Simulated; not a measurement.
# Pressure series in PbTiO3

Take PbTiO$_{3}$ in the cubic perovskite structure (space group Pm-3m, No. 221; a = 3.9193 Å) as the base.

Cell and atoms are relaxed at each pressure.

Level of theory: PBEsol (PAW, no spin-orbit coupling).

```tsv
change	density	band gap	hole mass
base	8.36 g/cm³	1.57 eV	0.22 mₑ along k, 0.74 mₑ across (at X)
pressure −2 GPa	8.27 g/cm³	1.59 eV	0.22 mₑ along k, 0.75 mₑ across (at X)
pressure −1 GPa	8.32 g/cm³	1.58 eV	0.22 mₑ along k, 0.75 mₑ across (at X)
pressure 0.9 GPa	8.40 g/cm³	1.56 eV	0.22 mₑ along k, 0.74 mₑ across (at X)
pressure 2.1 GPa	8.45 g/cm³	1.55 eV	0.21 mₑ along k, 0.74 mₑ across (at X)
pressure 4.5 GPa	8.55 g/cm³	1.54 eV	–
pressure 9 GPa	8.73 g/cm³	1.50 eV	0.20 mₑ along k, 0.73 mₑ across (at X)
pressure 15 GPa	8.94 g/cm³	1.45 eV	0.20 mₑ along k, 0.72 mₑ across (at X)
pressure 22.5 GPa	9.20 g/cm³	1.38 eV	–
pressure 30 GPa	?	?	?
```

What belongs in the blanks?


- pressure 30 GPa, density: 9.43 g/cm³
- pressure 30 GPa, band gap: 1.31 eV
- pressure 30 GPa, hole mass: 0.18 mₑ along k, 0.70 mₑ across (at X)

With Pb present, leaving out spin-orbit coupling can change the band edges. Load acts through the strain it causes; cell and atoms are relaxed under it. Effective masses come from finite differences of ±0.01 Å⁻¹. Along k means along the line from Γ to the band edge. Whether these cells are dynamically stable was not tested. No other phases were tried under pressure. All final runs are without spin polarisation. Many cubic perovskites are stable only at high temperature; tilts and polar distortions were not tested. This is not the structure that PbTiO3 has at room temperature and ambient pressure.
